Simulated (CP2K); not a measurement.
A relaxation of the atoms of AgCl (rock salt, Fm-3m, lowered to Cm by small starting displacements; 2 atoms in the cell) with CP2K.

Level of theory: PBE, GPW, DZVP-MOLOPT-SR-GTH basis, GTH-PBE potentials (GTH_POTENTIALS) (CP2K).

The change in words: atoms moved at random; EXTRAPOLATION: default → USE_GUESS; MAX_FORCE: default → 1e-4; RMS_FORCE: default → 6e-5. Reference geometry:
```yaml
crystal:
  lattice:
    - [3.89252, 0.00000, 0.00000]
    - [1.94626, 3.37102, 0.00000]
    - [1.94626, 1.12367, 3.17823]
  atoms:
    - { symbol: Ag, position: [0.00000, 0.00000, 0.00000] }
    - { symbol: Cl, position: [0.50000, 0.50000, 0.50000] }
```

Reference input (self-consistent single point, DFT PBE, GPW, DZVP-MOLOPT-SR-GTH basis, GTH-PBE potentials (GTH_POTENTIALS)): CUTOFF = 500 Ry; REL_CUTOFF = 50 Ry; KPOINTS/SCHEME = MONKHORST-PACK 7 7 7; XC_FUNCTIONAL = PBE; Ag/BASIS_SET = DZVP-MOLOPT-SR-GTH-q11; Ag/POTENTIAL = GTH-PBE-q11; Cl/BASIS_SET = DZVP-MOLOPT-SR-GTH-q7; Cl/POTENTIAL = GTH-PBE-q7; METHOD = GPW; EPS_DEFAULT = 1e-11; NGRIDS = 5; SCF_GUESS = ATOMIC. This run's input differs from it in these lines:

```diff
@@ -2,3 +2,3 @@
   PROJECT bulk
-  RUN_TYPE ENERGY_FORCE
+  RUN_TYPE GEO_OPT
   PRINT_LEVEL LOW
@@ -14,2 +14,3 @@
       EPS_DEFAULT 1E-11
+      EXTRAPOLATION USE_GUESS
     &END QS
@@ -65,4 +66,4 @@
       SCALED
-      Ag       0.00000000     0.00000000     0.00000000
-      Cl       0.50000000     0.50000000     0.50000000
+      Ag       0.00112900     0.00089100    -0.00098600
+      Cl       0.49887100     0.49910900     0.50098600
     &END COORD
@@ -84,2 +85,18 @@
 &END FORCE_EVAL
+&MOTION
+  &GEO_OPT
+    OPTIMIZER BFGS
+    MAX_ITER 60
+    MAX_FORCE 1E-4
+    RMS_FORCE 6E-5
+  &END GEO_OPT
+  &PRINT
+    &CELL ON
+    &END CELL
+    &RESTART OFF
+    &END RESTART
+    &RESTART_HISTORY OFF
+    &END RESTART_HISTORY
+  &END PRINT
+&END MOTION
```

Output, abridged:

```
 SCF WAVEFUNCTION OPTIMIZATION

  Step     Update method      Time    Convergence         Total energy    Change
     1 NoMix/Diag. 0.30E+00      -     0.77176919       -52.0693905754 -5.21E+01
     2 Broy./Diag. 0.30E+00      -     0.07024596       -51.9192381859  1.50E-01
     3 Broy./Diag. 0.30E+00      -     0.03539916       -51.9781292539 -5.89E-02
     4 Broy./Diag. 0.30E+00      -     0.00924543       -52.0247561945 -4.66E-02
     5 Broy./Diag. 0.30E+00      -     0.00087633       -52.0381794052 -1.34E-02
     6 Broy./Diag. 0.30E+00      -     0.00150836       -52.0326813868  5.50E-03
   [... 2 lines left out ...]
     9 Broy./Diag. 0.30E+00      -     0.00000131       -52.0288482146 -9.03E-05
    10 Broy./Diag. 0.30E+00      -     0.00000136       -52.0288495301 -1.32E-06
    11 Broy./Diag. 0.30E+00      -     0.00000029       -52.0288499791 -4.49E-07
    12 Broy./Diag. 0.30E+00      -     0.00000004       -52.0288499721  7.06E-09
  *** SCF run converged in    12 steps ***

  Overlap energy of the core charge distribution:               0.00000000001150
  Self energy of the core charge distribution:                -93.59704815638217
  Core Hamiltonian energy:                                     28.33329641119408
  Hartree energy:                                              22.00277858875847
  Exchange-correlation energy:                                 -8.76787681564774

  Total energy:                                               -52.02884997206586

 ENERGY| Total FORCE_EVAL ( QS ) energy [hartree]            -52.028849958055424

 FORCES| Atomic forces [hartree/bohr]
 FORCES|   Atom     x               y               z               |f|
 FORCES|      1 -2.49225173E-04 -1.12249990E-04  1.85656680E-04   3.30426467E-04
   [... lines left out ...]
  Total energy:                                               -52.02885181197323
  Total energy:                                               -52.02885349320358
  Total energy:                                               -52.02885349321655
 ***                    GEOMETRY OPTIMIZATION COMPLETED                      ***
   [... lines left out ...]
  Core Hamiltonian energy:                                     28.33328026765156
  Hartree energy:                                              22.00278243135207
  Exchange-correlation energy:                                 -8.76786803584940

  Total energy:                                               -52.02885349321655

 ENERGY| Total FORCE_EVAL ( QS ) energy [hartree]            -52.028853493216552
```

The run converged. 

Summary of the result:
* **Free energy E − TS**: -1415.7772 eV
* **Top of the valence band (on the code's own zero)**: 3.85 eV
* **Gap on the k-point mesh**: 0.96 eV
* **Pressure**: 3.50 GPa
* **Energy evaluations, including the repeat at the minimum**: 5

The starting cell comes from a database of computed structures (which also holds hypothetical and non-ambient phases and stackings), without a prior relaxation at this level. Its lattice was rescaled by a random factor within 2.5 % of one. For this run, on top of that: atoms moved at random. Values carry the incompleteness of an atom-centred basis.

Cost on one core of a shared machine: roughly 2 min.
